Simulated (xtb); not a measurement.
xtb 6.7.1, GFN2-xTB: Nb(S)(OH)(NMe2)2 (C[N](C)[Nb]([OH])(=[S])[N](C)C), 22 atoms. The geometry is a generated start, not checked to be a minimum at this level.

```yaml
method: GFN2-xTB
"--acc": 1 (default)
"--etemp (K)": 300 (default)
detailed input (--input): "none: ANC optimiser, Lindh (1995) Hessian, microcycle=20, maxdispl=1.0, hlow=0.01 (default)"
basis_functions: 61
valence_electrons: 56
```

```xyz
22

Nb     1.1363     0.3692     0.2968
S      2.4216     0.6654    -1.5123
O      2.1344     0.7239     1.7766
H      2.7964     0.8698     2.4507
N     -0.4918     1.4085    -0.0861
C     -0.9404     1.8745    -1.3861
C     -1.2331     2.0796     0.9611
H     -2.0198     1.7047    -1.5030
H     -0.7499     2.9538    -1.4983
H     -0.4080     1.3326    -2.1733
H     -1.0819     3.1714     0.9150
H     -2.3119     1.8893     0.8586
H     -0.9137     1.7228     1.9476
N      0.4361    -1.4460    -0.1124
C     -0.8101    -1.9593     0.4273
C      1.2146    -2.5472    -0.6554
H     -1.3661    -2.5031    -0.3499
H     -0.6253    -2.6595     1.2596
H     -1.4367    -1.1391     0.7896
H      1.5084    -3.2562     0.1357
H      0.6249    -3.0972    -1.4018
H      2.1158    -2.1579    -1.1402
```

Charge 0 and multiplicity 1 are set for this test and not shown to be the ground state.

The structure is relaxed from this start with --opt LEVEL for the levels crude, sloppy, loose, lax, normal, tight, vtight, extreme, once each. Up to the end of the extreme run atoms move by at most 1.3 Å along an axis.

Q: Which level is enough to come within 1 meV of the tightest end point?

A: tight: 93 cycles against 114, ending 0.091 meV above.

```json
[
 {"level": "crude", "cycles": "1", "energy above the extreme run (meV)": "41", "gradient norm (eV/Å)": "0.15"},
 {"level": "sloppy", "cycles": "1", "energy above the extreme run (meV)": "41", "gradient norm (eV/Å)": "0.15"},
 {"level": "loose", "cycles": "1", "energy above the extreme run (meV)": "41", "gradient norm (eV/Å)": "0.15"},
 {"level": "lax", "cycles": "2", "energy above the extreme run (meV)": "41", "gradient norm (eV/Å)": "0.067"},
 {"level": "normal", "cycles": "31", "energy above the extreme run (meV)": "31", "gradient norm (eV/Å)": "0.011"},
 {"level": "tight", "cycles": "93", "energy above the extreme run (meV)": "0.091", "gradient norm (eV/Å)": "0.012"},
 {"level": "vtight", "cycles": "106", "energy above the extreme run (meV)": "0.011", "gradient norm (eV/Å)": "0.0024"},
 {"level": "extreme", "cycles": "114", "energy above the extreme run (meV)": "—", "gradient norm (eV/Å)": "0.0015"}
]
```
